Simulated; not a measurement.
A relaxation of the atoms of VOs (CsCl type, Pm-3m, lowered to P4mm by moving one atom; 2 atoms in the cell) with the unnamed code.

Method of the run: LDA (PW92), default PAW files made with PBE (plane waves; the unnamed code).

The change in words: one atom moved by 0.15 angstrom; relax: default → atoms; relax.f_tol: default → 0.1 eV/Å. Reference geometry:
```
CELL_PARAMETERS angstrom
      3.00149     0.00000     0.00000
      0.00000     3.00149     0.00000
      0.00000     0.00000     3.00149
ATOMIC_POSITIONS crystal
  V  0.00000 0.00000 0.00000
  Os 0.50000 0.50000 0.50000
```
Moments meant for the start (each program seeds them in its own way; μB, in the order of the atoms V Os): 2.0 0.0.

Reference input (self-consistent single point, DFT, LDA (PW92), plane waves, default PAW files made with PBE): basis.ecutwfc = 420 eV; kpoints.mp_grid.grid = 11 11 11; hamiltonian.xc = lda; hamiltonian.pseudopotentials = {kind: paw} (the program's default PAW files); magnetization.spin_polarized = true; scf.occupations.method = fermi_dirac; scf.occupations.width = 0.1 eV. This run's input differs from it in these lines:

```diff
@@ -7,3 +7,3 @@
   atoms:
-    - { symbol: V, position: [0.00000000, 0.00000000, 0.00000000], spin: 2.0 }
+    - { symbol: V, position: [0.00000000, 0.00000000, 0.04997500], spin: 2.0 }
     - { symbol: Os, position: [0.50000000, 0.50000000, 0.50000000] }
@@ -20,2 +20,4 @@
   occupations: { method: fermi_dirac, width: 0.1 }
+relax:
+  f_tol: 0.1
 output:
```

Output, abridged:

```
   [... SCF lines of the steps left out ...]
relax step   1: F+E_penalty+E_count = -13979.36135130 eV  Δ(F+E_penalty+E_count) = +0.000e0 eV  max|allowed force component| = 4.414e-1 eV/Å  Δτ_max = 0.0000 Å  (12 SCF iters, dr2 threshold 1.00e-4 eV, accepted)
relax step   2: F+E_penalty+E_count = -13979.37436855 eV  Δ(F+E_penalty+E_count) = -1.302e-2 eV  max|allowed force component| = 2.760e-1 eV/Å  Δτ_max = 0.0185 Å  (8 SCF iters, dr2 threshold 1.22e-5 eV, accepted)
relax step   3: F+E_penalty+E_count = -13979.38778789 eV  Δ(F+E_penalty+E_count) = -1.342e-2 eV  max|allowed force component| = 5.551e-3 eV/Å  Δτ_max = 0.0548 Å  (11 SCF iters, accepted)
the relaxation is at rest under the 8 symmetry operations that the run kept from its start: a minimum is not shown …
the relaxation's final electronic state is not compared with the one that a single-point calculation of its input finds at the relaxed geometry …
Magnetization: -0.0000 μB (14.5000 up, 14.5000 down)
Absolute magnetization: 0.0000 μB (∫|ρ↑−ρ↓|, with the PAW one-centre terms)
Spin contamination: 0.0000 ħ² per cell (⟨S²⟩ above its minimum at these occupations)
Per-site moments (μB) at R_I (Å): [(-1.3091424306702113e-5, 1.0714100670027324), (1.1303691255094384e-6, 1.0714100670027324)]
   [... lines left out ...]
Free energy (F): -13979.387788 eV
Fermi energy:    21.931526 eV
   [... lines left out ...]
  The stress holds the Pulay correction. Without it, at fixed plane waves, as pw.x and ABINIT print it: P = -10.0232 GPa
--- Relaxed structure (3 steps of the walk, 3 accepted, 0 SCFs on fresh bases) ---
  F+E_penalty+E_count = -13979.38778789 eV   max|allowed force component| = 5.551e-3 eV/Å
  atoms:
    - { symbol: V, position: [3.208292996750004e-35, 0.0, 0.02556681623396895] }
    - { symbol: Os, position: [0.5, 0.5, 0.524408183766031] }
```

The run converged.  The full log also holds: “iter 10 did not close the SCF: its close was put off for a magnetic moment that had not settled (scf_convergence_deferred on its scf_iter line)”.

Summary of the result:
| Item | Value |
|---|---|
| Free energy E − TS (on the zero of these files) | -13979.3878 eV |
| Fermi level (on the code's own zero) | 21.93 eV |
| Pressure | -9.96 GPa |
| Largest force (vector length) | 0.006 eV/Å |
| Size of the cell's spin moment | 0.00 μB |
| Relaxation steps | 3 |

The starting cell comes from a database of computed structures (which also holds hypothetical and non-ambient phases and stackings), without a prior relaxation at this level. Its lattice was rescaled by up to half a per cent. For this run, on top of that: one atom moved by 0.15 angstrom. The starting moments vanished: the run ended non-magnetic, which need not be the lowest state. The program warned that a starting moment was not kept. The relaxation keeps the symmetry of its start, so its end need not be a minimum. The unnamed code's pressure includes its estimate of the finite-basis (Pulay) stress.

Cost on one core of a shared machine: roughly 60 s.

Keys are those of the unnamed code.
